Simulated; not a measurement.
(Si)2/(Ge)4 zinc blende (001) superlattice on Si, space group Pmma.

```yaml
crystal:
  lattice:
    - [3.86904, 0.00000, 0.00000]
    - [0.00000, 3.86904, 0.00000]
    - [0.00000, 0.00000, 17.35143]
  atoms:
    - { symbol: Si, position: [0.00000, 0.00000, 0.99999] }
    - { symbol: Si, position: [0.50000, 0.00000, 0.07848] }
    - { symbol: Si, position: [0.50000, 0.50000, 0.15735] }
    - { symbol: Si, position: [0.00000, 0.50000, 0.23584] }
    - { symbol: Ge, position: [0.00000, 0.00000, 0.31776] }
    - { symbol: Ge, position: [0.50000, 0.00000, 0.40366] }
    - { symbol: Ge, position: [0.50000, 0.50000, 0.48929] }
    - { symbol: Ge, position: [0.00000, 0.50000, 0.57503] }
    - { symbol: Ge, position: [0.00000, 0.00000, 0.66080] }
    - { symbol: Ge, position: [0.50000, 0.00000, 0.74654] }
    - { symbol: Ge, position: [0.50000, 0.50000, 0.83217] }
    - { symbol: Ge, position: [0.00000, 0.50000, 0.91807] }
```

Calculation: PBE (plane waves to 420 eV, PAW). No spin–orbit coupling; PBE gaps are too small against experiment. Its k-point mesh 8×8×2, Fermi–Dirac width 0.01 eV.

List the levels next to the gap at Γ of this cell's own (folded) zone, from the top of the valence band (the table ends after a fixed count of bands, which can cut a degenerate set).


```
band  E − E_v (eV)
----  ------------
v4          -1.173
v3          -0.540
v2          -0.015
v1           0.000
c1           0.325
c2           0.454
c3           0.802
c4           1.019
```
